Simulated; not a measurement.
**Refining one setting for BAs (F-43m, 2 atoms in the cell)**

```
CELL_PARAMETERS angstrom
      0.00000     2.43252     2.43252
      2.43252     0.00000     2.43252
      2.43252     2.43252     0.00000
ATOMIC_POSITIONS crystal
  B  0.25000 0.25000 0.25000
  As 0.00000 0.00000 0.00000
```

Method: HSE06 (plane waves, PAW).

The starting cell comes from a database of computed structures (which also holds hypothetical and non-ambient phases and stackings), without a prior relaxation at this level. Its lattice was rescaled by a random factor within 2.5 % of one. In the base run, with a pressure of about -8 GPa the cell is away from its equilibrium volume at this level. The program's pressure includes its estimate of the finite-basis (Pulay) stress.

Held fixed: basis.ecutwfc = 420 eV; hamiltonian.xc = hse06; hamiltonian.pseudopotentials = {kind: paw}, with the files named one by one; scf.occupations.method = gaussian; scf.occupations.width = 0.02 eV.

ΔF is the free energy per atom less that of the last row (9 9 9).

The series runs over kpoints.mp_grid.grid = 5 5 5; 7 7 7; 8 8 8; 9 9 9.

From which setting on does the pressure stay within 0.05 GPa of the last one?

From kpoints.mp_grid.grid = 7 7 7 on; the one before it is off by 0.13 GPa. The value it settles on is -7.55 GPa at this level of theory and with the other settings as held.

From which setting on does the energy stay within 2 meV/atom of the last one?

From kpoints.mp_grid.grid = 8 8 8 on; the one before it is off by 2.5 meV/atom. Only the last setting checks this, so the series should go further.

```
kpoints.mp_grid.grid  ΔF (meV/atom)  pressure (GPa)  gap on the mesh (eV)  k-points  iterations
--------------------  -------------  --------------  --------------------  --------  ----------
5 5 5                          24.6           -7.41                 1.891        10          12
7 7 7                           2.5           -7.54                 1.900        20          13
8 8 8                          0.65           -7.54                 1.886        29          13
9 9 9                          0.00           -7.55                 1.930        35          12
```

Gaps are taken between levels on the mesh.

Left out of this page: 1 run of the series stopped by limits of time or memory.

Keys are those of the program.
